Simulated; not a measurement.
Cell and atoms of liquid or glassy (it is in mid-quench) Si24O50Zr: The frame is taken from the quench, at a set temperature of 2537 K (mean kinetic temperature of the ramp that ends there 2693 K), run with the CHGNet potential and a short-range wall. O atoms were pushed apart under 1.9 Å during the dynamics, to hinder bonds among them. The volume is set by the preparation, not predicted. It is a model cell: composition and starting density were chosen by hand, and all elements were melted together. The stretch lasted under a few ps.

```xyz
75
Lattice="10.4054 0.0000 0.0000 0.0000 10.4054 0.0000 0.0000 0.0000 10.4054" Properties=species:S:1:pos:R:3 pbc="T T T"
Si     1.7884     9.5740     2.7141
Si     1.1208     4.3279     9.5914
Si     9.8591     7.9732     2.8180
Si     9.2000     3.1807     0.9595
Si     7.0590     7.3791     3.0176
Si     7.9894     0.6239     1.8624
Si     6.4790     4.2210    10.0281
Si     4.1088     1.6399     5.0851
Si     8.4135     8.1150     5.5881
Si     7.2083     0.4196     5.8022
Si     6.3531     1.8672     8.2858
Si     0.8599     5.3582     1.9521
Si     3.0758     0.0483     7.2321
Si     2.9647     4.0767     3.9258
Si     6.6487     9.5298    10.1377
Si     3.6267    10.2399     0.0386
Si     2.7682     7.9930     5.4927
Si     4.0757     2.7297     9.8593
Si     5.7393     0.1201     3.4445
Si     6.8638     7.0467     8.2800
Si     9.0079     2.1207     4.2607
Si     2.4867     5.3665     6.7701
Si     1.2935     1.3830     4.8456
Si     4.9575     6.4584     6.4045
O      8.0766     9.5256     6.4056
O      1.9960     7.0740     6.5356
O      6.1007    10.2332     4.8764
O      8.6023     6.9745     2.5944
O      7.0440     8.2313     9.4008
O      8.0061    10.0374     0.5756
O      5.3443     7.3722     7.6113
O      6.5607     1.4177     6.8510
O      8.7540     0.7176     3.2220
O      2.0358     8.6128     4.1523
O      0.5959     6.6506     2.7400
O      0.3991     9.0785     2.0741
O      6.4842     5.7789     9.5136
O      7.2980     7.7318     4.5889
O      3.6345     9.2825     6.2563
O      4.7100     2.3816     8.4762
O      2.8506     9.5470     1.5272
O      7.9859     4.2237     0.7670
O      4.1629     6.8656     4.9177
O      1.1360     5.3085     0.3806
O      5.0317     9.5244     0.1512
O      3.7559     1.4827     0.3557
O      9.6327     8.1116     4.4294
O      8.5972     1.5606     5.7268
O      1.4008     4.7858     7.8175
O      6.2415     5.5425     5.9240
O      2.2850     4.8310     5.1849
O      6.3674     0.3567     9.1120
O      7.8981     7.3035     6.8797
O      3.8481     1.3454     6.5844
O      4.5286     3.8613     3.5335
O      8.0666     3.3348     3.8717
O      4.0848     5.2837     7.1330
O      6.5480     5.8201     2.8612
O      1.3285     0.6583     3.3033
O     10.0266     3.6004     9.8239
O      2.6413     2.4620     4.6052
O      6.4247     0.8920     2.2180
O      8.6466     1.9002     1.2359
O      1.6225     0.6087     6.2487
O      2.0586     4.4919     2.5963
O      4.0266     0.4321     3.7745
O      6.3786     8.8852     2.5716
O      5.0444     3.7695     0.0087
O      9.8028     4.2619     1.9600
O      0.2045     2.6184     4.7568
O      3.0434    10.2284     8.8791
O      2.5385     3.2798     9.6798
O      5.6523     2.1217     4.6024
O      7.1024     3.3510     8.5434
Zr     6.3444     4.3118     4.1546
```

Calculation: PBE, scalar-relativistic without spin-orbit coupling (plane waves to 420 eV, PAW). Sampling: the zone centre alone; Fermi-Dirac width 0.1 eV; no spin polarisation.

**Question.** What static pressure (without the ions' kinetic part) does the frame have on this sampling and cutoff?

**Answer.** 0.78 GPa

**Question.** Which atoms bear the largest forces, and how large is the r.m.s. force component?

**Answer.** Si4 (13.90 eV/Å along [0.26, 0.89, -0.37]), Si7 (8.14 eV/Å along [0.96, 0.18, -0.21]), O42 (7.77 eV/Å along [-0.91, 0.04, -0.42]), O63 (7.14 eV/Å along [-0.24, -0.97, -0.02]), Si10 (6.67 eV/Å along [0.86, 0.25, 0.45]), Si8 (6.45 eV/Å along [0.48, -0.08, -0.88]), Si19 (6.32 eV/Å along [-0.68, -0.12, -0.72]), Si2 (6.14 eV/Å along [0.20, -0.75, -0.63]). The r.m.s. component is 2.28 eV/Å.
